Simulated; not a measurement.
Consider a 16-atom cell of (Zn,Mg)(S,Se) started in the zinc blende structure, site fractions Zn 0.750, Mg 0.250, S 0.750, Se 0.250, short-range order -0.11 among the nearest mixed sites (0 is random, a negative value favours unlike neighbours), space group Imm2 at the end, an ordered arrangement that its symmetry holds. Its start:

```yaml
crystal:
  lattice:
    - [0.00000, 5.58530, 5.58530]
    - [5.58758, -0.00182, 5.58712]
    - [5.58758, 5.58712, -0.00182]
  atoms:
    - { symbol: Mg, position: [0.01497, 0.99484, 0.99484] }
    - { symbol: Zn, position: [0.00014, 0.00141, 0.49832] }
    - { symbol: Zn, position: [0.00014, 0.49832, 0.00141] }
    - { symbol: Zn, position: [0.01257, 0.49550, 0.49550] }
    - { symbol: Mg, position: [0.49535, 0.99484, 0.99484] }
    - { symbol: Zn, position: [0.49126, 0.00917, 0.50830] }
    - { symbol: Zn, position: [0.49126, 0.50830, 0.00917] }
    - { symbol: Zn, position: [0.49643, 0.49550, 0.49550] }
    - { symbol: S, position: [0.11695, 0.13305, 0.13305] }
    - { symbol: S, position: [0.12576, 0.12796, 0.61618] }
    - { symbol: S, position: [0.12576, 0.61618, 0.12796] }
    - { symbol: S, position: [0.12422, 0.62578, 0.62578] }
    - { symbol: Se, position: [0.61906, 0.13094, 0.13094] }
    - { symbol: S, position: [0.63011, 0.12796, 0.61618] }
    - { symbol: S, position: [0.63011, 0.61618, 0.12796] }
    - { symbol: Se, position: [0.62593, 0.62407, 0.62407] }
```

The mixing enthalpy is taken against the end members in the zinc blende type (which need not be the stable form of MgS and MgSe), relaxed in the same cell and mesh.

Levels used, each named beside its values: PBE (plane waves to 420 eV, PAW); HSE06 (plane waves to 420 eV, PAW). Geometries and values that name no level are of the first. No spin–orbit coupling; PBE gaps are too small against experiment. Its k-point mesh 4×4×4, Fermi–Dirac width 0.01 eV. HSE06 ran on meshes of its own (3×3×3); its edges and gaps are taken over the mesh and over extra points off it, mostly where PBE has its edges.

Question: Predict the alloy's volume, bond lengths, mixing enthalpy and gap.

Answer: The volume per atom is 21.72 Å³ and the S–Zn bonds is 2.383 Å on average, from 2.362 to 2.419 (18). The Mg–S bonds is 2.446 Å on average, from 2.436 to 2.451 (6), the Se–Zn bonds is 2.459 Å on average, from 2.429 to 2.482 (6) and the Mg–Se bonds is 2.519 Å on average, from 2.519 to 2.519 (2). The mixing enthalpy per site of the first mixed sublattice comes out as 38 meV. The departure of the mean lattice parameter from Vegard's line comes out as under 0.15 %, inside the noise of the relaxations and the PBE gap over the mesh and listed points off it is 1.79 eV. The HSE06 gap (3×3×3 mesh) is 2.91 eV.
